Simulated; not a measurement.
Ca₂ZnN₂ (I4/mmm, No. 139), treated with r²SCAN (plane waves, PAW).

Numerical settings: plane-wave cutoff 560 eV, 14×14×14 k mesh, Fermi–Dirac smearing 0.01 eV, scalar-relativistic PAW data made under PBE.

Cell (measured lattice):

```xyz
5
Lattice="-1.7917 1.7917 6.3292 1.7917 -1.7917 6.3292 1.7917 1.7917 -6.3292" Properties=species:S:1:pos:R:3 pbc="T T T"
Zn     0.0000     0.0000     0.0000
Ca     0.0000     0.0000     4.2532
Ca     0.0000     0.0000     8.4051
N      0.0000     0.0000     1.8418
N      0.0000     0.0000    10.8165
```

Problem. Predict the band gap and smallest direct gap on the k points sampled.

Solution. 
- band gap: 1.01 eV (indirect)
- smallest direct gap on the k points sampled: 1.28 eV

Measured, for comparison: band gap 1.6 eV (temperature not stated, not corrected to a static lattice; as tabulated in Kumar and Gautam (2023), arXiv:2209.12458). Computed (rounded) less measured: band gap -0.59 eV.

Note: cell and atoms aren't relaxed at this level (largest force component 0.26 eV/Å, pressure -2.0 GPa).

It cost roughly 90 core-seconds of CPU time.
